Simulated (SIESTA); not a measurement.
**Several settings converged on MnO (R3m, 4 atoms in the cell)**

```xyz
4
Lattice="4.4178 2.2089 2.2089 2.2089 4.4178 2.2089 2.2089 2.2089 4.4178" Properties=species:S:1:pos:R:3 pbc="T T T"
Mn     0.0289     0.0289     0.0289
Mn     4.4178     4.4178     4.4178
O      2.2089     2.2089     2.2089
O      6.6267     6.6267     6.6267
```
Moments meant for the start (each program seeds them in its own way; μB, in the order of the atoms Mn Mn O O): 5.0 -5.0 0.0 0.0.

Base method: SIESTA with GGA PBE+U, numerical atomic orbitals DZP, PseudoDojo PBE standard norm-conserving potentials (rewritten from UPF to PSML).

Base settings: XC.functional = GGA; XC.authors = PBE; potentials = PseudoDojo PBE standard; PAO.BasisSize = DZP; PAO.EnergyShift = 0.01 Ry; MeshCutoff = 300 Ry; kgrid.MonkhorstPack = 4 4 4; OccupationFunction = FD; ElectronicTemperature = 10 meV; Spin = polarized.

Core times come from one kind of shared machine, to one figure; runs under 30 s give none.

**Shifted k-point meshes**

Shifted meshes do not hold Γ, so a gap read on them misses any band edge there.

Only quantities that move along the ladder and can be compared are tabulated.

| kgrid.MonkhorstPack | free energy less the last step's (meV/atom) | pressure (GPa) | largest difference of a force vector from the last step's (eV/Å) | gap on the mesh (eV) | core time / last (rough) |
|---|---|---|---|---|---|
| 2 2 2 shifted by 0.5 0.5 0.5 | 146.51 | 8.90 | 0.071 | 3.030 | 0.2 |
| 4 4 4 shifted by 0.5 0.5 0.5 | 3.59 | 8.24 | 0.001 | 2.204 | 0.2 |
| 6 6 6 shifted by 0.5 0.5 0.5 | 0.22 | 8.22 | 0.000 | 2.013 | 0.2 |
| 8 8 8 shifted by 0.5 0.5 0.5 | 0.02 | 8.22 | 0.000 | 1.943 | 0.2 |
| 10 10 10 shifted by 0.5 0.5 0.5 | 0.00 | 8.22 | 0.000 | 1.909 | 0.3 |
| 13 13 13 shifted by 0.5 0.5 0.5 | 0.00 | 8.22 | 0.000 | 1.878 | 1 |

Coarsest kgrid.MonkhorstPack that holds the forces within 0.01 eV/Å of the last step, with all finer ones: 4 4 4 shifted by 0.5 0.5 0.5, at about 0.2 of the last step's time; the step before is off by 0.071 eV/Å.

Coarsest kgrid.MonkhorstPack that holds the free energy within 2 meV/atom of the last step, with all finer ones: 6 6 6 shifted by 0.5 0.5 0.5, at about 0.2 of the last step's time; the step before is off by 3.6 meV/atom.

Coarsest kgrid.MonkhorstPack that holds the pressure within 0.1 GPa of the last step, with all finer ones: 4 4 4 shifted by 0.5 0.5 0.5, at about 0.2 of the last step's time; the step before is off by 0.68 GPa.

**The SCF threshold**

In this ladder: SCF.DM.Tolerance = default; SCF.DM.Converge = false; SCF.H.Converge = false; SCF.FreeE.Converge = true.

The mesh stays at the base's, so the ladder's end is converged at best in this setting alone.

Only quantities that move along the ladder and can be compared are tabulated; the gap is left out on so coarse a mesh.

```csv
SCF.FreeE.Tolerance,pressure (GPa),core time / last (rough)
1.0E-01 eV,8.49,0.2
1.0E-03 eV,8.24,0.3
1.0E-05 eV,8.23,0.4
1.0E-07 eV,8.23,0.3
1.0E-10 eV,8.23,0.7
1.0E-12 eV,8.23,1
```

Coarsest SCF.FreeE.Tolerance that holds the pressure within 0.05 GPa of the last step, with all finer ones: 1.0E-03 eV, at about 0.3 of the last step's time; the step before is off by 0.26 GPa.

On the base run: the starting cell has typed, rounded lattice constants, without a prior relaxation at this level. Its lattice was rescaled by up to half a per cent. One atom was moved a little off its site on purpose. The magnetic order is the one reached from the typed start; others were not searched systematically. With U or open f shells several self-consistent states can exist. Values carry the incompleteness of an atom-centred basis. In the base run, with a pressure of about 8 GPa the cell is away from its equilibrium volume at this level.
